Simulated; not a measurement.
A structure of (Ga,Al)2O3 alloy cell Al3Ga5O12 (beta-gallia start) off equilibrium:

```yaml
crystal:
  lattice:
    - [0.00000, -3.02873, 0.00000]
    - [11.91050, 0.00000, -2.92838]
    - [-0.00165, 0.00000, 5.80141]
  atoms:
    - { symbol: Ga, position: [0.00000, 0.09485, 0.80057] }
    - { symbol: Al, position: [0.50000, 0.58775, 0.79095] }
    - { symbol: Ga, position: [0.00000, 0.91432, 0.21010] }
    - { symbol: Al, position: [0.50000, 0.40810, 0.20402] }
    - { symbol: Ga, position: [0.00000, 0.65240, 0.30954] }
    - { symbol: Al, position: [0.50000, 0.16253, 0.31865] }
    - { symbol: Ga, position: [0.00000, 0.34457, 0.68581] }
    - { symbol: Ga, position: [0.50000, 0.84068, 0.68611] }
    - { symbol: O, position: [0.00000, 0.16606, 0.11886] }
    - { symbol: O, position: [0.50000, 0.65438, 0.09867] }
    - { symbol: O, position: [0.00000, 0.83534, 0.89565] }
    - { symbol: O, position: [0.50000, 0.33994, 0.89642] }
    - { symbol: O, position: [0.00000, 0.17482, 0.55773] }
    - { symbol: O, position: [0.50000, 0.66791, 0.56667] }
    - { symbol: O, position: [0.00000, 0.82529, 0.43420] }
    - { symbol: O, position: [0.50000, 0.32587, 0.42536] }
    - { symbol: O, position: [0.00000, 0.48673, 0.25146] }
    - { symbol: O, position: [0.50000, 0.00487, 0.26047] }
    - { symbol: O, position: [0.00000, 0.50858, 0.74311] }
    - { symbol: O, position: [0.50000, 0.00500, 0.74564] }
```

Method: PBE (plane waves to 420 eV, PAW). Scalar-relativistic, without spin–orbit coupling. Its k-point mesh 7×2×4, Fermi–Dirac width 0.01 eV.

Q: What forces act on the atoms (eV/Å, in the order given), and what is the pressure?

A: 
```json
[
 {"atom": "Ga1", "Fx": "-0.100", "Fy": "0.000", "Fz": "-0.093"},
 {"atom": "Al2", "Fx": "-0.041", "Fy": "0.000", "Fz": "0.066"},
 {"atom": "Ga3", "Fx": "0.206", "Fy": "0.000", "Fz": "0.012"},
 {"atom": "Al4", "Fx": "-0.040", "Fy": "0.000", "Fz": "-0.017"},
 {"atom": "Ga5", "Fx": "0.097", "Fy": "0.000", "Fz": "0.034"},
 {"atom": "Al6", "Fx": "0.015", "Fy": "0.000", "Fz": "-0.052"},
 {"atom": "Ga7", "Fx": "-0.126", "Fy": "0.000", "Fz": "-0.062"},
 {"atom": "Ga8", "Fx": "-0.016", "Fy": "0.000", "Fz": "-0.039"},
 {"atom": "O9", "Fx": "0.049", "Fy": "0.000", "Fz": "0.093"},
 {"atom": "O10", "Fx": "0.065", "Fy": "0.000", "Fz": "-0.038"},
 {"atom": "O11", "Fx": "-0.091", "Fy": "0.000", "Fz": "-0.012"},
 {"atom": "O12", "Fx": "-0.008", "Fy": "0.000", "Fz": "0.013"},
 {"atom": "O13", "Fx": "0.053", "Fy": "0.000", "Fz": "0.062"},
 {"atom": "O14", "Fx": "0.090", "Fy": "0.000", "Fz": "-0.025"},
 {"atom": "O15", "Fx": "-0.121", "Fy": "0.000", "Fz": "0.014"},
 {"atom": "O16", "Fx": "0.011", "Fy": "0.000", "Fz": "0.044"},
 {"atom": "O17", "Fx": "-0.071", "Fy": "0.000", "Fz": "0.044"},
 {"atom": "O18", "Fx": "-0.158", "Fy": "0.000", "Fz": "0.036"},
 {"atom": "O19", "Fx": "0.146", "Fy": "0.000", "Fz": "-0.043"},
 {"atom": "O20", "Fx": "0.039", "Fy": "0.000", "Fz": "-0.035"}
]
```

Pressure: 0.37 GPa.
